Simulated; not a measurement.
## Worked example: self-consistent single point of ZrS2 (P3m1, 3 atoms in the cell) in the unnamed code

Level of theory: PBE (plane waves, PAW; the unnamed code).

The input file:

Unnamed-code input:
```yaml
# ZrS2
crystal:
  lattice:
    - [1.835490, -3.179162, 0.000000]
    - [1.835490, 3.179162, 0.000000]
    - [0.000000, 0.000000, 5.837460]
  atoms:
    - { symbol: Zr, position: [0.000000, 0.000000, 0.008565] }
    - { symbol: S, position: [0.333333, 0.666667, 0.250000] }
    - { symbol: S, position: [0.666667, 0.333333, 0.750000] }
basis:
  ecutwfc: 420.0 eV
kpoints:
  mp_grid:
    grid: [8, 8, 4]
hamiltonian:
  xc: pbe
  pseudopotentials:
    kind: paw
scf:
  occupations:
    method: fermi_dirac
    width: 0.02 eV
output:
  forces: true
  eigenvalues: true
  stress: true
```

Log, with long lists cut:

```
WARN the atoms were moved onto the symmetric positions of the space group found under crystal.symmetry.tolerance 1.0e-5 (fractional …
WARN dft: RAYON_NUM_THREADS=1 ignored (pool sized by the plan → 1); use --threads N
Pseudopotentials: kind: paw
Pseudopotential: Zr, paw, valence charge 12
Pseudopotential: S, paw, valence charge 6
Crystal: 3 atoms, lattice volume = 68.127 Å³
Basis set: ecut = 420 eV, 1339 PW (Γ), exchange–correlation on 50×50×80 points (8 copies of the dense FFT grid, shifted against one another)
Bands: 16, of which v1, the nominal top of the filled ones, is band 12 counted from 1 (11 counted from 0)
Symmetry: 6 space group operations
Space group: P3m1 (ITA 156), of the structure as read, at distance tolerance 4.1e-5 Å
k-points: 35 of 256 (time reversal used)
Initial density: superposition of atomic densities (neutral atoms: chi_scale 0, normalization atom), corrected by the library's trained network
Initial wavefunctions: pseudopotential atomic-orbital guess
Eigensolver: davidson
Functional: x = pbe(κ = 0.804, μ = 0.2195149727645171), c = pbe(β = 0.06672455060314922)
SCF iter   1: F=—  HF=-5992.595012 eV  |F-HF|=—  |Δ(HF+E_count)|=         —  Δρ=1.36e-3  dr2=1.71e-3  ethr=1.77e-3  ⟨swp⟩=6.2  Hψ=3116  notcnv=0
all-band conjugate gradients solve this SCF's bands
preconditioner: auto → Resta (q_TF=auto, 2.293 Å⁻¹)
SCF iter   2: F=—  HF=-5992.594248 eV  |F-HF|=—  |Δ(HF+E_count)|=   7.64e-4  Δρ=7.09e-4  dr2=3.46e-4  ethr=7.11e-6  ⟨swp⟩=2.2  Hψ=1150  notcnv=0
SCF iter   3: F=—  HF=-5992.594425 eV  |F-HF|=—  |Δ(HF+E_count)|=   1.77e-4  Δρ=1.59e-4  dr2=1.59e-5  ethr=1.44e-6  ⟨swp⟩=2.0  Hψ=776  notcnv=0
SCF iter   4: F=—  HF=-5992.594517 eV  |F-HF|=—  |Δ(HF+E_count)|=   9.26e-5  Δρ=4.87e-5  dr2=2.29e-6  ethr=6.64e-8  ⟨swp⟩=2.2  Hψ=824  notcnv=0
SCF iter   5: F=—  HF=-5992.594519 eV  |F-HF|=—  |Δ(HF+E_count)|=   1.62e-6  Δρ=1.23e-5  dr2=2.07e-7  ethr=9.53e-9  ⟨swp⟩=2.0  Hψ=797  notcnv=0
SCF iter   6: F=-5992.594519 eV  HF=-5992.594519 eV  |F-HF|=2.12e-8  |Δ(HF+E_count)|=   1.51e-7  Δρ=5.66e-6  dr2=4.79e-8  ethr=4.17e-10  ⟨swp⟩=4.7  Hψ=2053  notcnv=0
SCF 1 converged in 6 iterations: F = -5992.594519 eV  dr2 = 4.79e-8
SCF converged after 6 iterations
Free energy (F): -5992.594519 eV
Harris-Foulkes:  -5992.594519 eV  (|F-HF|=2.12e-8)
Internal energy: -5992.594519 eV  (E = F + TS)
E sigma→0 (E₀):  -5992.594519 eV
Fermi energy:    7.575136 eV
--- Per-component energies (eV) ---
  E_band       = -164.745229
  E_kinetic    = 546.140200
  E_local      = -1277.795524  (includes V_loc(G=0)·N_el)
  E_nonlocal   = 134.615167
  E_hartree    = 444.112440
  E_xc         = -356.703445
  E_vxc        = -366.751769  (∫ρ·V_xc dr)
  E_paw        = -4153.808049  (= ΣΔE_a)
  E_vpaw       = -89.183040  (= ΣTr[D̂ρ^β])
  E_aug_tail   = 0.000027  (compensation charges beyond the density's cutoff)
  E_ewald      = -1329.155336
  E_smearing   = -0.000000  (= −TS)
  E_closure    = 0.000000  (closes the sum)
  Σ components = -5992.594519   (vs F -5992.594519, Δ=0.00e0)
--- Forces (eV/Å), atoms counted from 1 ---
  atom   1  Zr    -0.00000000    -0.00000000    -0.68812127
  atom   2  S      0.00000000    -0.00000000     0.20173903
  atom   3  S      0.00000000     0.00000000     0.48631999
  max |Σ_I F_I| component: 6.22e-5 eV/Å
--- Stress (GPa, compression-positive) ---
        0.564193       0.000000      -0.000000
       -0.000000       0.564193       0.000000
        0.000000       0.000000       0.962028
  P = ⅓ Tr σ = 0.6968 GPa (6.968 kbar)
  The stress holds the Pulay correction. Without it, at fixed plane waves, as pw.x and ABINIT print it: P = 0.6807 GPa
--- Band table (eV; the first three rows and the last of 35) ---
  k-point 0: bands = ["-41.9283", "-19.9860", "-19.8383", "-19.8383", "-5.6298", "-4.1067", "2.6468", "4.2980", "4.2980", "7.0089", "7.0089", "7.1673", "8.6474", "8.6474", "9.4061", "11.8919"]
  k-point 1: bands = ["-41.9283", "-19.9864", "-19.8383", "-19.8383", "-5.5093", "-4.3016", "3.0954", "4.3206", "4.3206", "6.2849", "6.9277", "6.9277", "8.6275", "8.6275", "9.6436", "12.0982"]
  k-point 2: bands = ["-41.9283", "-19.9867", "-19.8382", "-19.8382", "-5.3399", "-4.5416", "3.8144", "4.3441", "4.3441", "5.2708", "6.8489", "6.8489", "8.6070", "8.6070", "9.7526", "12.3207"]
  k-point 34: bands = ["-41.9077", "-20.0475", "-19.9762", "-19.9234", "-4.5107", "-4.1472", "3.2672", "3.6289", "4.3706", "4.8872", "5.2444", "5.6132", "9.1134", "9.9899", "10.1161", "12.2101"]
```

The run converged in 6 iterations.

The starting cell has typed, rounded lattice constants, without a prior relaxation at this level. Its lattice was rescaled by up to half a per cent. One atom was moved a little off its site on purpose. The unnamed code's pressure includes its estimate of the finite-basis (Pulay) stress.
